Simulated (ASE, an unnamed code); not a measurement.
A thermal frame of NiSi2 (fluorite type), cell Si64Ni32, with the crystal as the starting point [in the CHGNet run: it stayed crystalline; mean temperature 301 K (target 300 K); density 4.73 g/cm³], from MD with the machine-learned potential CHGNet 0.3.0 in ASE at 300 K. DFT level: PBE (plane waves, PAW; the unnamed code).

| Property | Result |
|---|---|
| plane-wave cutoff | 420 eV |
| k-points | one point, (1/4, 1/4, 1/4) |
| Fermi-Dirac width | 0.086 eV |
| spin | not polarised; no spin-orbit coupling |

A check of the k-sampling: on the last frame of the same run a denser mesh moved the PBE forces by 0.044 eV/Å rms, the static pressure by -0.17 GPa and the free energy by -5 meV/atom. CHGNet's forces on these frames are only 0.42 times the DFT ones, so the atoms are displaced more than DFT's own dynamics would at this temperature.

```yaml
crystal:
  lattice:
    - [10.89073, 0.00000, 0.00000]
    - [0.00000, 10.89073, 0.00000]
    - [0.00000, 0.00000, 10.89073]
  atoms:
    - { symbol: Si, position: [0.14778, 0.39167, 0.36404] }
    - { symbol: Si, position: [0.13846, 0.16216, 0.37289] }
    - { symbol: Ni, position: [0.00233, 0.01207, 0.99578] }
    - { symbol: Si, position: [0.13182, 0.13335, 0.11240] }
    - { symbol: Si, position: [0.14952, 0.38737, 0.11149] }
    - { symbol: Ni, position: [0.02497, 0.26066, 0.23212] }
    - { symbol: Si, position: [0.39340, 0.39238, 0.10726] }
    - { symbol: Si, position: [0.37967, 0.13769, 0.11574] }
    - { symbol: Ni, position: [0.24185, 0.02018, 0.25399] }
    - { symbol: Si, position: [0.36239, 0.14744, 0.36327] }
    - { symbol: Si, position: [0.39881, 0.38805, 0.35152] }
    - { symbol: Ni, position: [0.25415, 0.25767, 0.97781] }
    - { symbol: Si, position: [0.13546, 0.40361, 0.86144] }
    - { symbol: Si, position: [0.14543, 0.12971, 0.85274] }
    - { symbol: Ni, position: [0.04507, 0.02027, 0.49988] }
    - { symbol: Si, position: [0.16374, 0.14507, 0.61709] }
    - { symbol: Si, position: [0.14054, 0.39952, 0.62863] }
    - { symbol: Ni, position: [0.01615, 0.26626, 0.73375] }
    - { symbol: Si, position: [0.40709, 0.39057, 0.63650] }
    - { symbol: Si, position: [0.39742, 0.13760, 0.60061] }
    - { symbol: Ni, position: [0.28033, 0.02070, 0.74039] }
    - { symbol: Si, position: [0.40845, 0.14297, 0.86046] }
    - { symbol: Si, position: [0.38213, 0.39997, 0.86872] }
    - { symbol: Ni, position: [0.27367, 0.29207, 0.49985] }
    - { symbol: Si, position: [0.14925, 0.87744, 0.38738] }
    - { symbol: Si, position: [0.13660, 0.64597, 0.34545] }
    - { symbol: Ni, position: [0.00122, 0.50966, 0.98643] }
    - { symbol: Si, position: [0.14693, 0.63032, 0.11130] }
    - { symbol: Si, position: [0.13616, 0.88121, 0.11856] }
    - { symbol: Ni, position: [0.00965, 0.76558, 0.23132] }
    - { symbol: Si, position: [0.37287, 0.90120, 0.12390] }
    - { symbol: Si, position: [0.38868, 0.63040, 0.10549] }
    - { symbol: Ni, position: [0.26228, 0.52027, 0.22863] }
    - { symbol: Si, position: [0.40523, 0.64237, 0.38528] }
    - { symbol: Si, position: [0.38208, 0.89527, 0.35346] }
    - { symbol: Ni, position: [0.24726, 0.77192, 0.98370] }
    - { symbol: Si, position: [0.13896, 0.90025, 0.84765] }
    - { symbol: Si, position: [0.13689, 0.64601, 0.86651] }
    - { symbol: Ni, position: [0.99914, 0.50773, 0.46499] }
    - { symbol: Si, position: [0.12613, 0.62096, 0.59850] }
    - { symbol: Si, position: [0.14649, 0.88711, 0.62094] }
    - { symbol: Ni, position: [0.98779, 0.76438, 0.73521] }
    - { symbol: Si, position: [0.37511, 0.88582, 0.60989] }
    - { symbol: Si, position: [0.40433, 0.61857, 0.61572] }
    - { symbol: Ni, position: [0.24811, 0.52189, 0.74807] }
    - { symbol: Si, position: [0.39373, 0.65721, 0.87537] }
    - { symbol: Si, position: [0.40635, 0.88050, 0.86070] }
    - { symbol: Ni, position: [0.26276, 0.74131, 0.48366] }
    - { symbol: Si, position: [0.63461, 0.38668, 0.36034] }
    - { symbol: Si, position: [0.62696, 0.13352, 0.35550] }
    - { symbol: Ni, position: [0.49757, 0.00916, 0.98728] }
    - { symbol: Si, position: [0.62536, 0.13705, 0.09358] }
    - { symbol: Si, position: [0.63761, 0.38412, 0.10084] }
    - { symbol: Ni, position: [0.50793, 0.26131, 0.21812] }
    - { symbol: Si, position: [0.88453, 0.37783, 0.11301] }
    - { symbol: Si, position: [0.89499, 0.15442, 0.10115] }
    - { symbol: Ni, position: [0.76525, 0.01341, 0.22896] }
    - { symbol: Si, position: [0.88017, 0.13495, 0.34267] }
    - { symbol: Si, position: [0.87649, 0.37338, 0.35336] }
    - { symbol: Ni, position: [0.76048, 0.25856, 0.96517] }
    - { symbol: Si, position: [0.66389, 0.41172, 0.84518] }
    - { symbol: Si, position: [0.62744, 0.13869, 0.86996] }
    - { symbol: Ni, position: [0.49376, 0.99661, 0.47944] }
    - { symbol: Si, position: [0.63014, 0.12314, 0.60754] }
    - { symbol: Si, position: [0.65784, 0.38176, 0.61457] }
    - { symbol: Ni, position: [0.53488, 0.26933, 0.74121] }
    - { symbol: Si, position: [0.88387, 0.37391, 0.61008] }
    - { symbol: Si, position: [0.88531, 0.12537, 0.59434] }
    - { symbol: Ni, position: [0.76405, 0.02015, 0.74603] }
    - { symbol: Si, position: [0.88996, 0.14112, 0.84086] }
    - { symbol: Si, position: [0.88896, 0.38368, 0.86391] }
    - { symbol: Ni, position: [0.76080, 0.25426, 0.48141] }
    - { symbol: Si, position: [0.62900, 0.89138, 0.34973] }
    - { symbol: Si, position: [0.65467, 0.64461, 0.35919] }
    - { symbol: Ni, position: [0.51958, 0.51592, 0.96359] }
    - { symbol: Si, position: [0.63912, 0.65116, 0.10999] }
    - { symbol: Si, position: [0.64035, 0.90687, 0.10561] }
    - { symbol: Ni, position: [0.51350, 0.75862, 0.22229] }
    - { symbol: Si, position: [0.87457, 0.88016, 0.10768] }
    - { symbol: Si, position: [0.89501, 0.63002, 0.11126] }
    - { symbol: Ni, position: [0.77173, 0.51596, 0.24357] }
    - { symbol: Si, position: [0.89079, 0.65136, 0.35589] }
    - { symbol: Si, position: [0.91614, 0.89704, 0.35690] }
    - { symbol: Ni, position: [0.75320, 0.77055, 0.98710] }
    - { symbol: Si, position: [0.63433, 0.88480, 0.85114] }
    - { symbol: Si, position: [0.64895, 0.63848, 0.86224] }
    - { symbol: Ni, position: [0.53412, 0.50770, 0.48664] }
    - { symbol: Si, position: [0.64853, 0.63862, 0.60017] }
    - { symbol: Si, position: [0.64033, 0.87966, 0.62195] }
    - { symbol: Ni, position: [0.52155, 0.75005, 0.71975] }
    - { symbol: Si, position: [0.89693, 0.89002, 0.60414] }
    - { symbol: Si, position: [0.89066, 0.64133, 0.58642] }
    - { symbol: Ni, position: [0.78018, 0.52330, 0.71682] }
    - { symbol: Si, position: [0.90728, 0.64276, 0.87256] }
    - { symbol: Si, position: [0.88197, 0.89133, 0.86772] }
    - { symbol: Ni, position: [0.76834, 0.78428, 0.46764] }
```

Forces from the machine-learned potential CHGNet 0.3.0 on some atoms (eV/Å):

```
atom              Fx Fy Fz
----  --------------------
Ni15   -0.482 0.041 -0.041
Si23  -0.060 -0.520 -0.222
Si26    0.123 -0.462 0.291
Ni51    0.038 -0.288 0.269
Si53     0.173 0.365 0.121
Ni81  -0.397 -0.265 -0.541
```

Question: Give the DFT forces on the same atoms (eV/Å), the static pressure (no kinetic part).

Answer: 
| atom | Fx Fy Fz |
|---|---|
| Ni15 | -1.189 -0.233 -0.516 |
| Si23 | -0.127 -1.147 -0.813 |
| Si26 | 0.072 -1.158 0.729 |
| Ni51 | 0.785 -0.291 0.537 |
| Si53 | 0.250 0.779 0.087 |
| Ni81 | -0.911 -0.391 -1.131 |
static pressure (no kinetic part): 3.70 GPa
